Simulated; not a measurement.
Worked example: self-consistent single point of BaS (Fm-3m, 2 atoms in the cell) in the unnamed code

Method: PBEsol, default PAW files made with PBE (plane waves; the unnamed code).

The input file:

Unnamed-code input:
```yaml
crystal:
  lattice:
    - [0.000000, 3.204585, 3.204585]
    - [3.204585, 0.000000, 3.204585]
    - [3.204585, 3.204585, 0.000000]
  atoms:
    - { symbol: Ba, position_ang: [0.000000, 0.000000, 0.000000] }
    - { symbol: S, position_ang: [3.204585, 3.204585, 3.204585] }
basis:
  ecutwfc: 420.0
kpoints:
  mp_grid:
    grid: [7, 7, 7]
hamiltonian:
  xc: pbesol
  pseudopotentials:
    kind: paw
scf:
  occupations:
    method: fermi_dirac
    width: 0.02
output:
  forces: true
  eigenvalues: true
  stress: true
```

Log, with long lists cut:

```
WARN dft: RAYON_NUM_THREADS=1 ignored (pool sized by the plan → 1); use --threads N
Pseudopotentials: kind: paw
Pseudopotential: Ba, paw, valence charge 10
Pseudopotential: S, paw, valence charge 6
Crystal: 2 atoms, lattice volume = 65.818 Å³
Basis set: ecut = 420 eV, 1243 PW (Γ), exchange–correlation on 64×64×64 points (8 copies of the dense FFT grid, shifted against one another)
Bands: 12, of which v1, the nominal top of the filled ones, is band 8 counted from 1 (7 counted from 0)
Symmetry: 48 space group operations
Space group: Fm-3m (ITA 225), of the structure as read, at distance tolerance 4.0e-5 Å
k-points: 20 of 343
PAW frozen core: Ba, regenerated for the run's functional, and the local potential with it
PAW frozen core: S, regenerated for the run's functional, and the local potential with it
Initial density: superposition of atomic densities (neutral atoms: chi_scale 0, normalization atom), corrected by the library's trained network
Initial wavefunctions: pseudopotential atomic-orbital guess
Eigensolver: davidson
Functional: x = pbesol(κ = 0.804, μ = 0.12345679012345678), c = pbesol(β = 0.046)
SCF iter   1: F=—  HF=-6751.794727 eV  |F-HF|=—  |Δ(HF+E_count)|=         —  Δρ=4.41e-3  dr2=2.84e-2  ethr=1.77e-3  ⟨swp⟩=9.9  Hψ=2063  notcnv=0
all-band conjugate gradients solve this SCF's bands
preconditioner: auto → none
SCF iter   2: F=—  HF=-6751.787088 eV  |F-HF|=—  |Δ(HF+E_count)|=   7.64e-3  Δρ=1.77e-3  dr2=2.96e-3  ethr=1.77e-4  ⟨swp⟩=3.0  Hψ=631  notcnv=0
SCF iter   3: F=—  HF=-6751.786201 eV  |F-HF|=—  |Δ(HF+E_count)|=   8.87e-4  Δρ=5.53e-4  dr2=1.74e-4  ethr=1.85e-5  ⟨swp⟩=2.8  Hψ=413  notcnv=0
SCF iter   4: F=—  HF=-6751.786213 eV  |F-HF|=—  |Δ(HF+E_count)|=   1.16e-5  Δρ=7.42e-5  dr2=3.07e-6  ethr=1.09e-6  ⟨swp⟩=2.1  Hψ=375  notcnv=0
SCF iter   5: F=—  HF=-6751.786204 eV  |F-HF|=—  |Δ(HF+E_count)|=   8.91e-6  Δρ=2.58e-5  dr2=8.50e-7  ethr=1.92e-8  ⟨swp⟩=2.3  Hψ=348  notcnv=0
SCF iter   6: F=-6751.786204 eV  HF=-6751.786204 eV  |F-HF|=4.06e-8  |Δ(HF+E_count)|=   2.42e-7  Δρ=6.59e-6  dr2=5.72e-8  ethr=6.25e-10  ⟨swp⟩=3.5  Hψ=944  notcnv=0
SCF 1 converged in 6 iterations: F = -6751.786204 eV  dr2 = 5.72e-8
SCF converged after 6 iterations
Free energy (F): -6751.786204 eV
Harris-Foulkes:  -6751.786204 eV  (|F-HF|=4.06e-8)
Internal energy: -6751.786204 eV  (E = F + TS)
E sigma→0 (E₀):  -6751.786204 eV
Fermi energy:    6.652078 eV
--- Per-component energies (eV) ---
  E_band       = -54.250388
  E_kinetic    = 275.476333
  E_local      = -406.281634  (includes V_loc(G=0)·N_el)
  E_nonlocal   = 86.621814
  E_hartree    = 127.888802
  E_xc         = -263.756558
  E_vxc        = -223.952268  (∫ρ·V_xc dr)
  E_paw        = -5724.585510  (= ΣΔE_a)
  E_vpaw       = -41.895713  (= ΣTr[D̂ρ^β])
  E_aug_tail   = -0.000000  (compensation charges beyond the density's cutoff)
  E_ewald      = -847.362833
  E_core_change = 0.213382  (= ΣΔE_core)
  E_smearing   = -0.000000  (= −TS)
  E_closure    = -0.000000  (closes the sum)
  Σ components = -6751.786204   (vs F -6751.786204, Δ=0.00e0)
--- Forces (eV/Å), atoms counted from 1 ---
  atom   1  Ba    -0.00000000     0.00000000     0.00000000
  atom   2  S      0.00000000    -0.00000000     0.00000000
  max |Σ_I F_I| component: 1.45e-29 eV/Å
--- Stress (GPa, compression-positive) ---
       -1.559946      -0.000000       0.000000
       -0.000000      -1.559946       0.000000
        0.000000      -0.000000      -1.559946
  P = ⅓ Tr σ = -1.5599 GPa (-15.599 kbar)
  The stress holds the Pulay correction. Without it, at fixed plane waves, as pw.x and ABINIT print it: P = -1.5618 GPa
--- Band table (eV; the first three rows and the last of 20) ---
  k-point 0: bands = ["-20.3622", "-5.4075", "-5.4075", "-5.4075", "-4.6871", "5.5808", "5.5808", "5.5808", "9.0290", "9.4603", "9.4603", "9.4603"]
  k-point 1: bands = ["-20.3541", "-5.7804", "-5.4149", "-5.4149", "-4.2981", "5.0784", "5.3372", "5.3372", "9.4102", "9.7463", "9.7463", "9.8049"]
  k-point 2: bands = ["-20.3357", "-6.2462", "-5.4312", "-5.4312", "-3.7938", "4.2670", "4.8957", "4.8957", "9.7041", "10.5396", "10.5396", "11.1643"]
  k-point 19: bands = ["-20.3065", "-6.0483", "-5.7681", "-5.6223", "-4.0130", "4.4896", "5.0401", "5.1067", "9.4328", "10.3090", "11.9535", "12.5575"]
```

The run converged in 6 iterations.

The starting cell has typed, rounded lattice constants, without a prior relaxation at this level. Its lattice was rescaled by up to half a per cent. The unnamed code's pressure includes its estimate of the finite-basis (Pulay) stress.
